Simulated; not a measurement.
Step 3 of the relaxation of H on the O site in wurtzite ZnO, charge +1: positions (Å) and forces (eV/Å). All values below come from PBE, PAW (plane waves to 420 eV). Γ-point k-points, no spin polarisation. The relaxation began from host sites, with small random moves. Other starts of this defect can end lower.

```
192
Lattice="13.1180 0.0000 0.0000 0.0000 11.3605 0.0000 0.0000 0.0000 15.8814" Properties=species:S:1:pos:R:3:forces:R:3 pbc="T T T"
Zn    -0.0018     1.8938     5.3331   -0.0121    0.0679   -0.1359
Zn    -0.0152     3.8007     2.6539    0.0647   -0.1226   -0.0260
Zn     1.7678     0.8782     2.7003   -0.0652    0.0621   -0.0854
Zn     1.6465     4.7373     5.2998   -0.0800   -0.0930   -0.1135
H     -0.0482     1.9334     2.0556   -0.0216    0.0079    0.0413
O     -0.0034     3.7673     4.6199   -0.0207    0.0305    0.1543
O      1.6265     0.9561     4.6397    0.0481   -0.0634    0.1099
O      1.6118     4.6845     2.0006    0.1217    0.0892   -0.0359
Zn    -0.0006     1.8943    10.5970    0.0002    0.0132    0.0599
Zn     0.0001     3.7902     7.9602    0.0035    0.0029   -0.0554
Zn     1.6418     0.9454     7.9625   -0.0142    0.0253   -0.0492
Zn     1.6466     4.7383    10.5851   -0.0229   -0.0081    0.0272
O     -0.0005     1.8955     7.3089    0.0022   -0.0311    0.1112
O      0.0006     3.7863     9.9623   -0.0044    0.0041    0.0034
O      1.6368     0.9482     9.9641    0.0159   -0.0150   -0.0022
O      1.6337     4.7282     7.2894    0.0284    0.0227    0.1152
Zn    -0.0107     1.9010    15.7023    0.0162   -0.0294    0.0502
Zn    -0.0018     3.8084    13.2005    0.0110   -0.0393    0.1235
Zn     1.6551     0.9380    13.2067   -0.0490    0.0182    0.1150
Zn     1.6463     4.7498    15.8622    0.0112   -0.0967    0.1181
O     -0.0004     1.8958    12.6260   -0.0080   -0.0138   -0.0655
O     -0.0029     3.7861    15.2556   -0.0341    0.0798   -0.1059
O      1.6299     0.9539    15.2642    0.0361   -0.0521   -0.0770
O      1.6416     4.7364    12.6001    0.0198    0.0317   -0.0654
Zn    -0.0019     7.5706     5.2987    0.0241   -0.0360   -0.0742
Zn     0.0088     9.4460     2.6529   -0.0354    0.0632   -0.0461
Zn     1.6357     6.6117     2.6382    0.0067   -0.1192    0.0062
Zn     1.6401    10.3983     5.3109    0.0003    0.0642   -0.0761
O      0.0042     7.5643     1.9972   -0.0255    0.0486   -0.0226
O      0.0026     9.4673     4.6463    0.0007   -0.0216    0.0420
O      1.6341     6.6158     4.6384    0.0115    0.0788    0.0388
O      1.6350    10.4274     1.9974   -0.0061   -0.0712   -0.0098
Zn    -0.0016     7.5731    10.5785    0.0099   -0.0033    0.0125
Zn    -0.0020     9.4677     7.9428   -0.0026    0.0003   -0.0270
Zn     1.6373     6.6273     7.9394    0.0072   -0.0355   -0.0477
Zn     1.6416    10.4075    10.5852   -0.0097    0.0148    0.0212
O     -0.0011     7.5754     7.2944   -0.0117    0.0165    0.0512
O     -0.0006     9.4691     9.9465   -0.0028   -0.0093    0.0054
O      1.6390     6.6251     9.9418    0.0072    0.0220    0.0166
O      1.6388    10.4212     7.2993    0.0009   -0.0240    0.0547
Zn     0.0000     7.5715    15.8699    0.0060    0.0033    0.0020
Zn    -0.0003     9.4626    13.2214    0.0003    0.0100    0.0469
Zn     1.6429     6.6367    13.2213   -0.0176   -0.0376    0.0504
Zn     1.6425    10.3967    15.8622   -0.0289    0.0675    0.0366
O      0.0009     7.5740    12.5892   -0.0109    0.0052   -0.0336
O     -0.0009     9.4683    15.2369    0.0162   -0.0308   -0.0296
O      1.6391     6.6247    15.2370    0.0005    0.0800   -0.0563
O      1.6410    10.4129    12.5994    0.0153   -0.0301   -0.0382
Zn     3.2963     1.8977     5.3129   -0.0645    0.0412   -0.0869
Zn     3.3073     3.7926     2.6514   -0.1726   -0.0041   -0.0450
Zn     4.9445     0.9448     2.6328   -0.0722    0.0488   -0.0230
Zn     4.9272     4.7405     5.2907   -0.0742   -0.0444   -0.0675
O      3.2661     1.8959     1.9886    0.0522   -0.0016   -0.0279
O      3.2743     3.7827     4.6433    0.0784    0.0042    0.0811
O      4.9126     0.9494     4.6320    0.0327   -0.0302    0.0584
O      4.9148     4.7363     1.9896    0.0922    0.0385   -0.0233
Zn     3.2845     1.8944    10.5861   -0.0100    0.0112    0.0270
Zn     3.2833     3.7884     7.9450   -0.0448    0.0090   -0.0620
Zn     4.9239     0.9422     7.9407   -0.0265    0.0159   -0.0431
Zn     4.9229     4.7375    10.5760   -0.0165   -0.0137    0.0082
O      3.2744     1.8923     7.3005    0.0259   -0.0179    0.0660
O      3.2779     3.7858     9.9465    0.0267    0.0006    0.0171
O      4.9173     0.9476     9.9434    0.0178   -0.0098    0.0085
O      4.9150     4.7330     7.2880    0.0370    0.0138    0.0674
Zn     3.2971     1.9087    15.8421   -0.0653   -0.0234    0.1406
Zn     3.2877     3.7918    13.2192   -0.0321   -0.0007    0.0647
Zn     4.9304     0.9423    13.2177   -0.0298    0.0194    0.0595
Zn     4.9272     4.7419    15.8572   -0.0528   -0.0261    0.0776
O      3.2805     1.8938    12.6030    0.0463    0.0063   -0.0666
O      3.2756     3.7933    15.2359    0.0406    0.0301   -0.0718
O      4.9180     0.9463    15.2352    0.0174   -0.0221   -0.0740
O      4.9189     4.7364    12.5856    0.0264    0.0024   -0.0396
Zn     3.2782     7.5714     5.2907   -0.0315   -0.0137   -0.0771
Zn     3.2990     9.4393     2.6356   -0.0560    0.0462   -0.0135
Zn     4.9273     6.6355     2.6345   -0.0402   -0.0661   -0.0065
Zn     4.9206    10.4117     5.2853   -0.0180    0.0176   -0.0482
O      3.2653     7.5563     1.9922    0.0441    0.0449   -0.0283
O      3.2718     9.4689     4.6349    0.0253   -0.0075    0.0423
O      4.9148     6.6273     4.6364    0.0329    0.0323    0.0325
O      4.9163    10.4186     1.9953    0.0211   -0.0529   -0.0198
Zn     3.2815     7.5735    10.5785   -0.0185   -0.0008    0.0041
Zn     3.2818     9.4646     7.9400   -0.0031    0.0052   -0.0447
Zn     4.9187     6.6297     7.9333   -0.0077   -0.0148   -0.0535
Zn     4.9212    10.4131    10.5793   -0.0050    0.0008   -0.0030
O      3.2742     7.5742     7.2870    0.0102    0.0057    0.0627
O      3.2779     9.4676     9.9419    0.0189   -0.0058    0.0146
O      4.9176     6.6277     9.9356    0.0049    0.0035    0.0157
O      4.9157    10.4150     7.2849    0.0077   -0.0082    0.0489
Zn     3.2872     7.5737    15.8606   -0.0390   -0.0259    0.0478
Zn     3.2890     9.4626    13.2221   -0.0281    0.0163    0.0279
Zn     4.9224     6.6286    13.2156   -0.0068    0.0016    0.0436
Zn     4.9227    10.4110    15.8649    0.0018    0.0254    0.0420
O      3.2791     7.5745    12.5883    0.0245    0.0072   -0.0381
O      3.2787     9.4684    15.2357    0.0165   -0.0074   -0.0379
O      4.9206     6.6293    15.2285    0.0187    0.0230   -0.0523
O      4.9196    10.4151    12.5875    0.0142   -0.0167   -0.0293
Zn     6.5587     1.8946     5.2877    0.0028   -0.0063   -0.0627
Zn     6.5679     3.8018     2.6350   -0.0657   -0.0210   -0.0054
Zn     8.1893     0.9493     2.6375    0.0721    0.0517   -0.0432
Zn     8.1923     4.7429     5.2879    0.0334   -0.0490   -0.0562
O      6.5626     1.9042     1.9893    0.0231    0.0100   -0.0136
O      6.5578     3.7864     4.6370    0.0243    0.0105    0.0328
O      8.2043     0.9494     4.6344   -0.0260   -0.0171    0.0560
O      8.2056     4.7433     1.9936   -0.0116    0.0398   -0.0254
Zn     6.5595     1.8964    10.5757   -0.0057   -0.0039    0.0152
Zn     6.5597     3.7862     7.9331   -0.0141    0.0143   -0.0499
Zn     8.1962     0.9468     7.9381    0.0144   -0.0060   -0.0514
Zn     8.1949     4.7385    10.5732    0.0116   -0.0009   -0.0005
O      6.5582     1.8923     7.2863   -0.0007    0.0045    0.0508
O      6.5584     3.7873     9.9355    0.0043    0.0001    0.0144
O      8.1998     0.9478     9.9406   -0.0065    0.0059    0.0110
O      8.2014     4.7337     7.2864   -0.0220    0.0058    0.0534
Zn     6.5559     1.9008    15.8570    0.0260   -0.0271    0.0499
Zn     6.5606     3.7909    13.2160   -0.0098   -0.0020    0.0377
Zn     8.1915     0.9449    13.2140    0.0152   -0.0026    0.0865
Zn     8.1894     4.7465    15.8663    0.0225   -0.0238    0.0128
O      6.5596     1.8971    12.5866   -0.0074    0.0133   -0.0463
O      6.5590     3.7892    15.2284    0.0187    0.0187   -0.0479
O      8.1965     0.9449    15.2324   -0.0464    0.0011   -0.0644
O      8.1962     4.7399    12.5809   -0.0082    0.0063   -0.0173
Zn     6.5592     7.5755     5.2831   -0.0217    0.0071   -0.0424
Zn     6.5668     9.4688     2.6340   -0.0005    0.0401   -0.0152
Zn     8.2043     6.6403     2.6337   -0.0011   -0.0012    0.0046
Zn     8.2002    10.4112     5.2855   -0.0019    0.0345   -0.0430
O      6.5606     7.5803     1.9913    0.0296   -0.0050   -0.0160
O      6.5595     9.4711     4.6354    0.0070   -0.0168    0.0339
O      8.2018     6.6313     4.6374   -0.0005    0.0131    0.0093
O      8.2115    10.4239     1.9941   -0.0191   -0.0389    0.0112
Zn     6.5576     7.5752    10.5706    0.0087    0.0066    0.0121
Zn     6.5582     9.4678     7.9315    0.0039    0.0052   -0.0503
Zn     8.1964     6.6297     7.9292    0.0108   -0.0014   -0.0410
Zn     8.1975    10.4137    10.5750    0.0042    0.0011    0.0186
O      6.5571     7.5754     7.2836    0.0002    0.0007    0.0448
O      6.5592     9.4694     9.9342   -0.0089   -0.0054    0.0179
O      8.1985     6.6293     9.9318   -0.0139   -0.0038    0.0196
O      8.1998    10.4168     7.2852   -0.0091   -0.0089    0.0451
Zn     6.5594     7.5770    15.8636   -0.0081    0.0122    0.0235
Zn     6.5603     9.4640    13.2168    0.0009    0.0245    0.0485
Zn     8.1927     6.6319    13.2178    0.0261   -0.0009    0.0224
Zn     8.1917    10.4120    15.8683    0.0358    0.0306    0.0108
O      6.5577     7.5771    12.5803   -0.0027   -0.0098   -0.0345
O      6.5600     9.4699    15.2300   -0.0251   -0.0236   -0.0467
O      8.1997     6.6348    15.2277   -0.0109   -0.0232   -0.0195
O      8.1985    10.4161    12.5861   -0.0149   -0.0103   -0.0512
Zn     9.8277     1.8988     5.3011    0.0659   -0.0153   -0.0734
Zn     9.8278     3.8037     2.6503    0.0479   -0.0343   -0.0380
Zn    11.4200     0.9390     2.6671    0.1507    0.0277   -0.0735
Zn    11.4620     4.7412     5.3037    0.1355   -0.0879   -0.1023
O      9.8627     1.9073     1.9918   -0.1093   -0.0111   -0.0052
O      9.8419     3.7843     4.6427   -0.0764    0.0330    0.0604
O     11.4936     0.9610     4.6259   -0.0416   -0.0753    0.1253
O     11.4965     4.7035     1.9914   -0.1081    0.1163   -0.0496
Zn     9.8315     1.8997    10.5834    0.0173   -0.0156    0.0211
Zn     9.8336     3.7864     7.9398    0.0477    0.0091   -0.0491
Zn    11.4733     0.9458     7.9615    0.0255    0.0139   -0.0587
Zn    11.4723     4.7384    10.5836    0.0191   -0.0054    0.0099
O      9.8440     1.8908     7.2927   -0.0237    0.0113    0.0687
O      9.8399     3.7880     9.9428   -0.0267    0.0038    0.0059
O     11.4802     0.9488     9.9625   -0.0258   -0.0061    0.0016
O     11.4846     4.7306     7.2927   -0.0447    0.0157    0.0961
Zn     9.8090     1.9066    15.8569    0.0844   -0.0250    0.0663
Zn     9.8262     3.7956    13.2195    0.0307   -0.0173    0.0418
Zn    11.4582     0.9397    13.2054    0.0516    0.0237    0.1134
Zn    11.4552     4.7499    15.8508    0.0649   -0.0528    0.1121
O      9.8358     1.8972    12.5981   -0.0366    0.0290   -0.0671
O      9.8332     3.7905    15.2339   -0.0487    0.0345   -0.0670
O     11.4739     0.9529    15.2566   -0.0428   -0.0571   -0.0572
O     11.4753     4.7379    12.5968   -0.0391    0.0172   -0.0409
Zn     9.8391     7.5789     5.2852    0.0274   -0.0144   -0.0495
Zn     9.8484     9.4730     2.6337    0.0239    0.0394   -0.0201
Zn    11.4798     6.6255     2.6380    0.0256   -0.0969   -0.0020
Zn    11.4810    10.4027     5.2994    0.0130    0.1228   -0.0698
O      9.8575     7.5824     1.9948   -0.0439   -0.0080    0.0001
O      9.8481     9.4754     4.6337   -0.0198   -0.0299    0.0338
O     11.4825     6.6192     4.6378   -0.0332    0.0597    0.0314
O     11.5096    10.4554     2.0011   -0.0104   -0.1055   -0.0247
Zn     9.8328     7.5751    10.5751    0.0205    0.0029    0.0094
Zn     9.8355     9.4682     7.9345    0.0148    0.0077   -0.0323
Zn    11.4732     6.6299     7.9402    0.0234   -0.0324   -0.0468
Zn    11.4756    10.4092    10.5858    0.0078    0.0095    0.0191
O      9.8412     7.5763     7.2852   -0.0199    0.0090    0.0386
O      9.8401     9.4694     9.9385   -0.0084   -0.0072    0.0095
O     11.4772     6.6265     9.9422   -0.0138    0.0142    0.0141
O     11.4800    10.4231     7.2922   -0.0056   -0.0261    0.0557
Zn     9.8326     7.5759    15.8692    0.0304    0.0300   -0.0160
Zn     9.8303     9.4644    13.2169    0.0121    0.0131    0.0854
Zn    11.4729     6.6367    13.2166    0.0153   -0.0050    0.0561
Zn    11.4741    10.3940    15.8630    0.0239    0.1033    0.0600
O      9.8366     7.5774    12.5848   -0.0222   -0.0148   -0.0355
O      9.8378     9.4727    15.2360   -0.0180   -0.0411   -0.0535
O     11.4779     6.6319    15.2328   -0.0114    0.0213   -0.0425
O     11.4772    10.4147    12.6010   -0.0043   -0.0353   -0.0698
```

The cell's energy here lies 0.049 eV above the relaxed end, reached after 11 steps.
